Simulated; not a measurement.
Take NiSi (space group Pmmn, No. 59; a = 2.958 Å, b = 3.268 Å, c = 4.676 Å; non-magnetic; a cell from a computed database, its experimental status unchecked) as the base.

The values are results of PBEsol, PAW, 420 eV (spin-orbit coupling left out), not measurements.

One change was made to it. Results:

The shortest interatomic distance shrinks by 0.017 Å to 2.317 Å; the band gap remains zero.

Question: Name the change that was made.
A. pressure 3 GPa
B. pressure 0.3 GPa
C. pressure 7.5 GPa
D. pressure −1 GPa

Answer: C, pressure 7.5 GPa. For comparison, the shortest interatomic distance in the other runs: pressure 3 GPa gives 2.328 Å; pressure −1 GPa gives 2.336 Å; pressure 0.3 GPa gives 2.333 Å.

Load acts through the strain it causes; cell and atoms are relaxed under it. No phonon test of stability was made. Competing high-pressure phases were not computed. Starting moments died away, wholly or in part, for the base; another magnetic solution may exist. All final runs are without spin polarisation.
